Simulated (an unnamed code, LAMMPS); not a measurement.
**Si well of 16 atomic layers along [001] in random Si0.7Ge0.3, interfaces graded over 8 layers**

Cell 16.67 × 16.67 × 55.01 Å, Si584Ge136, 720 atoms. Prepared with Tersoff's 1989 multicomponent potential (SiCGe.tersoff) run with LAMMPS: minimisation. 

The cell was held fixed throughout, and is under tension in both methods (pressure -3.1 GPa with Tersoff's potential, -0.9 GPa with PBE); only the atoms moved. That structure was relaxed on with PBE, support functions at accuracy medium on the grid of 370 eV (unnamed code). Basis: localised support functions (accuracy medium) on a full density matrix. k-points: zone centre alone; occupations: Fermi-Dirac, 0.010 eV; spin polarisation not allowed. Scalar-relativistic, no spin-orbit coupling.

Question: What does DFT change in the classical atomic positions at this fixed cell?

Answer: The energy falls by 0.3 meV an atom over 3 steps; atoms move by 0.011 Å root mean square, 0.03 Å at most.
| quantity | classical minimum | after DFT steps |
|---|---|---|
| 4-fold atoms (%) | 100.0 | 100.0 |
| spread of bond angles (°) | 0.9 | 1.1 |
